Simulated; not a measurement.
## Unnamed-code run on Ba₂HfS₄ (I4mm, 7 atoms in the cell): self-consistent single point

Method of the run: PBEsol, default PAW files made with PBE (plane waves; the unnamed code).

Input as run:

Unnamed-code input:
```yaml
crystal:
  lattice:
    - [-2.481011, 2.481011, 7.950285]
    - [2.481011, -2.481011, 7.950285]
    - [2.481011, 2.481011, -7.950285]
  atoms:
    - { symbol: Ba, position: [0.360945, 0.360945, 0.000000] }
    - { symbol: Ba, position: [0.642200, 0.642200, 0.000000] }
    - { symbol: Hf, position: [0.000000, 0.000000, 0.000000] }
    - { symbol: S, position: [0.500000, 0.000000, 0.500000] }
    - { symbol: S, position: [0.000000, 0.500000, 0.500000] }
    - { symbol: S, position: [0.838640, 0.838640, 0.000000] }
    - { symbol: S, position: [0.161360, 0.161360, 0.000000] }
basis:
  ecutwfc: 30.9 Ry
kpoints:
  mp_grid: { grid: [4, 4, 4] }
hamiltonian:
  xc: pbesol
  pseudopotentials: { kind: paw }
scf:
  occupations: { method: fermi_dirac, width: 0.0037 Ry }
output:
  forces: true
  eigenvalues: true
  stress: true
```

The program printed (abridged):

```
WARN dft: RAYON_NUM_THREADS=1 ignored (pool sized by the plan → 1); use --threads N
basis.fft_grid_basis auto: the FFT boxes are laid along the combinations [[1, 0, 1], [0, 1, 1], [0, 0, 1]] of the cell's own vectors, 4.962, 4.962 and 8.690 Å …
Pseudopotentials: kind: paw
Pseudopotential: Ba, paw, valence charge 10
Pseudopotential: Hf, paw, valence charge 26
Pseudopotential: S, paw, valence charge 6
Crystal: 7 atoms, lattice volume = 195.749 Å³
Basis set: ecut = 420.4159175005146 eV, 3839 PW (Γ), FFT grids on a1+a3, a2+a3, a3, exchange–correlation on 72×72×120 points (8 copies of the dense FFT grid, shifted against one another)
Bands: 42, of which v1, the nominal top of the filled ones, is band 35 counted from 1 (34 counted from 0)
Symmetry: 8 space group operations
Space group: I4mm (ITA 107), of the structure as read, at distance tolerance 5.8e-5 Å
k-points: 13 of 64 (time reversal used)
PAW frozen core: Ba, regenerated for the run's functional, and the local potential with it
PAW frozen core: Hf, regenerated for the run's functional, and the local potential with it
PAW frozen core: S, regenerated for the run's functional, and the local potential with it
Initial density: superposition of atomic densities (neutral atoms: chi_scale 0, normalization atom), corrected by the library's trained network
Initial wavefunctions: pseudopotential atomic-orbital guess
Eigensolver: davidson
Functional: x = pbesol(κ = 0.804, μ = 0.12345679012345678), c = pbesol(β = 0.046)
SCF iter   1: F=—  HF=-30876.618069 eV  |F-HF|=—  |Δ(HF+E_count)|=         —  Δρ=4.38e-3  dr2=6.93e-2  ethr=1.77e-3  ⟨swp⟩=9.8  Hψ=2549  notcnv=0
all-band conjugate gradients solve this SCF's bands
preconditioner: auto → Resta (q_TF=auto, 2.299 Å⁻¹)
SCF iter   2: F=—  HF=-30876.602695 eV  |F-HF|=—  |Δ(HF+E_count)|=   1.54e-2  Δρ=1.51e-3  dr2=6.87e-3  ethr=9.90e-5  ⟨swp⟩=2.4  Hψ=895  notcnv=0  defer=14
SCF iter   3: F=—  HF=-30876.601813 eV  |F-HF|=—  |Δ(HF+E_count)|=   8.82e-4  Δρ=5.77e-4  dr2=6.45e-4  ethr=9.81e-6  ⟨swp⟩=2.0  Hψ=966  notcnv=0  defer=14
SCF iter   4: F=—  HF=-30876.601904 eV  |F-HF|=—  |Δ(HF+E_count)|=   9.11e-5  Δρ=2.69e-4  dr2=1.54e-4  ethr=9.22e-7  ⟨swp⟩=2.1  Hψ=934  notcnv=0  defer=14
SCF iter   5: F=—  HF=-30876.601887 eV  |F-HF|=—  |Δ(HF+E_count)|=   1.76e-5  Δρ=8.61e-5  dr2=2.05e-5  ethr=2.20e-7  ⟨swp⟩=2.0  Hψ=925  notcnv=0  defer=14
SCF iter   6: F=—  HF=-30876.602050 eV  |F-HF|=—  |Δ(HF+E_count)|=   1.63e-4  Δρ=3.03e-5  dr2=2.43e-6  ethr=2.93e-8  ⟨swp⟩=2.0  Hψ=899  notcnv=0  defer=15
SCF iter   7: F=—  HF=-30876.602053 eV  |F-HF|=—  |Δ(HF+E_count)|=   3.66e-6  Δρ=5.96e-6  dr2=1.36e-7  ethr=3.47e-9  ⟨swp⟩=2.0  Hψ=928  notcnv=0  defer=15
SCF iter   8: F=-30876.602053 eV  HF=-30876.602053 eV  |F-HF|=6.05e-9  |Δ(HF+E_count)|=   1.37e-7  Δρ=2.33e-6  dr2=2.01e-8  ethr=1.43e-10  ⟨swp⟩=11.9  Hψ=2823  notcnv=0
SCF 1 converged in 8 iterations: F = -30876.602053 eV  dr2 = 2.01e-8
SCF converged after 8 iterations
Free energy (F): -30876.602053 eV
Harris-Foulkes:  -30876.602053 eV  (|F-HF|=6.05e-9)
Internal energy: -30876.601994 eV  (E = F + TS)
E sigma→0 (E₀):  -30876.602024 eV
Entropy (-TS):   -0.000059 eV (-0.008 meV/atom)
Fermi energy:    7.609378 eV
--- Per-component energies (eV) ---
  E_band       = -348.293923
  E_kinetic    = 1184.256802
  E_local      = -10362.185373  (includes V_loc(G=0)·N_el)
  E_nonlocal   = -1008.499263
  E_hartree    = 4698.928901
  E_xc         = -1016.974473
  E_vxc        = -887.999177  (∫ρ·V_xc dr)
  E_paw        = -19423.728338  (= ΣΔE_a)
  E_vpaw       = 1328.272313  (= ΣTr[D̂ρ^β])
  E_aug_tail   = 0.000001  (compensation charges beyond the density's cutoff)
  E_ewald      = -4950.202005
  E_core_change = 1.801755  (= ΣΔE_core)
  E_smearing   = -0.000059  (= −TS)
  E_closure    = 0.000000  (closes the sum)
  Σ components = -30876.602053   (vs F -30876.602053, Δ=0.00e0)
--- Forces (eV/Å), atoms counted from 1 ---
  atom   1  Ba    -0.00000000    -0.00000000    -0.12049884
  atom   2  Ba    -0.00000000     0.00000000    -0.00929402
  atom   3  Hf     0.00000000     0.00000000     0.04068564
  atom   4  S      0.00000000     0.00000000     0.01206601
  atom   5  S      0.00000000     0.00000000     0.01206601
  atom   6  S      0.00000000    -0.00000000     0.06496500
  atom   7  S      0.00000000    -0.00000000     0.00002341
  max |Σ_I F_I| component: 1.32e-5 eV/Å
--- Stress (GPa, compression-positive) ---
       -2.470110      -0.000000      -0.000000
       -0.000000      -2.470110      -0.000000
       -0.000000      -0.000000      -3.109725
  P = ⅓ Tr σ = -2.6833 GPa (-26.833 kbar)
  The stress holds the Pulay correction. Without it, at fixed plane waves, as pw.x and ABINIT print it: P = -2.6930 GPa
--- Band table (eV; the first three rows and the last of 13) ---
  k-point 0: bands = ["-54.5584", "-23.3005", "-23.3005", "-23.1264", "-19.4264", "-19.4061", "-5.7585", "-4.6625", "-4.5793", "-4.5793", "-4.5758", "-4.5758", "-4.5259", "-4.5259", "-4.5226", "-4.5109", "-4.5045", "-4.4989", "-4.4865", "-4.4865", [...]
  k-point 1: bands = ["-54.5583", "-23.3065", "-23.3065", "-23.1260", "-19.4199", "-19.4040", "-5.4451", "-4.9630", "-4.9374", "-4.8147", "-4.6439", "-4.5538", "-4.5472", "-4.5381", "-4.5026", "-4.5021", "-4.4930", "-4.4922", "-4.4887", "-3.9523", [...]
  k-point 2: bands = ["-54.5582", "-23.3124", "-23.3124", "-23.1256", "-19.4141", "-19.4016", "-5.1453", "-5.1131", "-4.8738", "-4.7067", "-4.7010", "-4.6445", "-4.5547", "-4.5459", "-4.5103", "-4.5021", "-4.4948", "-4.4939", "-4.4888", "-3.6329", [...]
  k-point 12: bands = ["-54.5584", "-23.3005", "-23.3005", "-23.1264", "-19.4209", "-19.4115", "-5.8039", "-4.8149", "-4.6145", "-4.6145", "-4.5364", "-4.5364", "-4.5294", "-4.5294", "-4.5109", "-4.5045", "-4.4865", "-4.4865", "-4.4855", "-4.3291", [...]
```

The run converged in 8 iterations.

The starting cell comes from a database of computed structures (which also holds hypothetical and non-ambient phases and stackings), without a prior relaxation at this level. Its lattice was rescaled by up to half a per cent. One atom was moved a little off its site on purpose. Spin-orbit coupling is off. The unnamed code's pressure includes its estimate of the finite-basis (Pulay) stress.
